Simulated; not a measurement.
# CsCl-type RbAu

The numbers are results of PBEsol+SOC (PAW), not measurements.

Run with plane-wave cutoff 520 eV, 8×8×8 k mesh, Fermi–Dirac smearing 0.01 eV, PAW data made under PBE.

Cell (measured lattice):

Space group Pm-3m (No. 221); a = b = c = 4.0980 Å, α = β = γ = 90.00°

```csv
atom,site,symmetry,x,y,z
Au,1a,m-3m,0.0000,0.0000,0.0000
Rb,1b,m-3m,0.5000,0.5000,0.5000
```

```yaml
band_gap: 0.12 eV (indirect)
smallest_direct_gap_on_the_k_points_sampled: 1.11 eV
direct gap at Γ: 6.62 eV
```

Note: cell and atoms aren't relaxed at this level (pressure -0.8 GPa).

Computed values are for the static lattice.

The program is a quantum-chemistry and plane-wave code.
